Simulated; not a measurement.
Start from Be in the hcp (Mg type) structure (space group P6_3/mmc, No. 194; a = 2.264 Å, c = 3.564 Å).

Calculations: plane-wave PAW DFT at the r2SCAN level (unnamed code 500 eV), no SOC.

One change was made to it. Results:

```
quantity            base     after
---------------  -------  --------
volume per atom  7.91 Å³  57.10 Å³
band gap            zero      zero
```

Q: Name the change that was made.
A. Be → Sr
B. Be → Cd
C. Be → Ca

A: A, Be → Sr. For comparison, the volume per atom in the other runs: Be → Ca gives 43.41 Å³; Be → Cd gives 22.03 Å³.

No phonon test of stability was made. Cd stayed hcp (P6_3/mmc) on relaxing, but with a markedly larger c/a ratio than Be (a = 2.962 Å, c = 5.798 Å). This is not the structure that Sr has at room temperature and ambient pressure. This is not the structure that Ca has at room temperature and ambient pressure.
